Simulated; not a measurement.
The parent structure is GaN in the rock salt structure (space group Fm-3m, No. 225).

```
GaN
1.0
    0.00000     2.10973     2.10973
    2.10973     0.00000     2.10973
    2.10973     2.10973     0.00000
Ga N
1 1
Direct
  0.00000   0.00000   0.00000
  0.50000   0.50000   0.50000
```

Computed with PBEsol/PAW, no SOC.

One change was made to it. Results:

The band gap becomes zero (base: 0.54 eV); the volume per atom increases by 7.09 Å³ to 16.48 Å³.

Q: Which of these changes matches the shifts?
A. N → As
B. N → Sb
C. N → P

A: C, N → P. For comparison, the volume per atom in the other runs: N → As gives 18.65 Å³; N → Sb gives 23.11 Å³.

No phonon test of stability was made. As relaxed here, GaP, GaAs and GaSb are hypothetical phases, not in the database extracts checked. All final runs are without spin polarisation. This is not the structure that GaN has at room temperature and ambient pressure.
